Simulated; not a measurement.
A junction of NaI and KCl (rock salt type) with the (001) plane, the lattice of KCl, plain interfaces has a valence offset of -1.94 eV and a conduction offset of -0.27 eV (KCl less NaI; cell of 6/6 layers).

Plane-wave PAW runs of the program at 420 eV without spin–orbit coupling: superlattices relaxed at PBE give the line-up of the potential, and HSE06 the edges of the strained bulks, on coarser meshes and at the points of PBE's edges. Conduction edges are the lowest valleys, and lattices are PBE's, which mostly lie over measured ones. Materials are held in the type named, stable or not, and perovskites are cubic and untilted by symmetry.

The pair is picked from cases where an offset moves by 0.05 eV or more; larger jumps than 0.2 eV per 1 % of strain, or 0.6 eV, are left out as doubtful line-ups.

Question: How do they change on going to the (110) plane (cell of 7/7 layers)?

Answer: The valence offset moves by -0.08 eV to -2.02 eV, and the conduction offset stays within 0.05 eV, at -0.24 eV.
